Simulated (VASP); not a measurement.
## ZnS: transverse stress against strain

ZnS (wurtzite, P6_3mc, 20.162 Å³/atom and stress up to 0.26 GPa in the relaxed cell, c along z) under a strain ε along c (axis z), the other axes held. PBE in VASP (plane waves, PAW), 480 eV, 12×12×6 Γ-centred mesh, Gaussian smearing 0.05 eV; ions are relaxed, or left where forces stay under 0.02 eV/Å, within the symmetry of each cell. Stress is positive for a compressed cell.

Here s stands for strain and y for stress xx.

```csv
strain (%),stress xx (GPa)
-3.00,?
-1.50,0.80
-1.00,0.58
-0.50,0.37
0.00,0.18
0.50,-0.03
1.00,-0.21
1.50,-0.39
```

Fit y of the 7 rows that show it with a straight line. Means: s 0, y 0.186. About the means, the sum of products is -2.7750 and the sum of squares of s is 7.0000; the slope is their ratio. Least squares gives y = 0.186 - 0.3964·s. Residuals (row less fit): 0.019, -0.002, -0.014, -0.006, -0.018, 0.000, 0.019; standard error 0.016 (degrees of freedom: 5). The slope gives the elastic constant C13 = 39.6 ± 0.6 GPa (± standard error of the fit, which holds the terms cut off).

### Question
Estimate the missing y (s = -3.00); what did the run itself give?

### Answer
y = 0.186 - 0.3964 × (-3.0) = 1.375 GPa. The calculation gives 1.52 GPa, 0.145 GPa above the prediction (7.6 % of the range of y in the table). The row lies outside the fitted rows, so this is an extrapolation. From the scatter of the fitted rows alone, a prediction at this place has a standard error of 0.025 GPa, so the miss is 5.8 times that.

A polynomial of degree 2 through the 12 other runs of the series gives 1.51 there, so most of the miss is curvature that the fit leaves out. ZnS is here the high-temperature form. Rows are the converged runs of the series near zero and its far end, less any whose ions stayed unrelaxed beside relaxed ones; series whose fitted rows scatter by over a few per cent of the range, as at a crossing or softening among them, aren't shown in this form. Most that stay on the fit to the last digits aren't either.
